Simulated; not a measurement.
**Hf_Ta in epsilon TaN**

Calculation: PBE, PAW (plane waves to 420 eV). Details: 72-site cell; 4×4×4 Γ-centred k-points; start: the Ta(1) site; no spin–orbit coupling; finite-size errors of tenths of an eV; the relaxation kept the symmetry of the starting site; flagged in the runs: a host that isn't quite at rest in this cell.

Neighbours after relaxation, in Å: of the Hf atom: N 2.10, N 2.10, N 2.10, Ta 2.94, Ta 2.94.

Formation energies E_f are those of the neutral cell. Chemical conditions: N-richest allowed (Δμ(Ta) = -1.66 eV, Δμ(Hf) = -2.65 eV, bounded by Ta3N5 (Cmcm), rock-salt HfN; only phases computed here count, gases as isolated molecules at 0 K); Ta-richest allowed (Δμ(Ta) = -0.41 eV, Δμ(Hf) = -1.40 eV, bounded by Ta2N (P-31m), rock-salt HfN; only phases computed here count, gases as isolated molecules at 0 K). Reference phases: Hf: hcp Hf, Ta: bcc Ta.

| charge | moment (μB) | point group | largest move off a lattice site (Å) | E_f, N-richest allowed (eV) | E_f, Ta-richest allowed (eV) |
|---|---|---|---|---|---|
| 0 | not spin-polarised | D3h | 0.05 | 0.05 | 0.05 |

Point groups are those of the whole cell at tolerances of 0.03 and 0.1 Å ("near" where only the looser one holds); none is given for unsettled states.

Flagged in the runs: a host that isn't quite at rest in this cell.

All states together cost roughly 40 core-minutes.
